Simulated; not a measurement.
What biaxial strain +1.61 %, plane normal [001], relaxed out of plane does to CsSnI3

Start from CsSnI₃ in the cubic perovskite structure (space group Pm-3m, No. 221; a = 6.271 Å). Axes: x, y, z lie along the cube axes.

Perturbation: biaxial strain +1.61 %, plane normal [001], relaxed out of plane (Cartesian); in-plane vectors clamped, the third vector and the atoms free.

Calculations: PBE, without spin-orbit coupling. Γ-centred 6×6×6 mesh, Fermi–Dirac width 0.05 eV.

The energy increases by 2.1 meV/atom and the pressure (mean of the normal stresses, compression positive) falls by 0.44 GPa, from 0.11 GPa to -0.33 GPa. The band gap grows by 0.09 eV, from 0.45 eV to 0.54 eV and the gap character is direct at A. The out-of-plane strain comes out as -0.17 % and the ratio −ε⊥/ε∥ comes out as 0.10. The mean in-plane stress (compression positive) comes out as -0.5 GPa.

Cost of the whole job for the changed cell (relaxation, final SCF and bands): about 4 core-minutes (a rough figure).

Spin-orbit coupling, missing from the scalar runs, can matter with I. Whether these cells are dynamically stable was not tested. Many cubic perovskites are stable only at high temperature; tilts and polar distortions were not tested. Labels are those of the standard path for the cell's own space group.
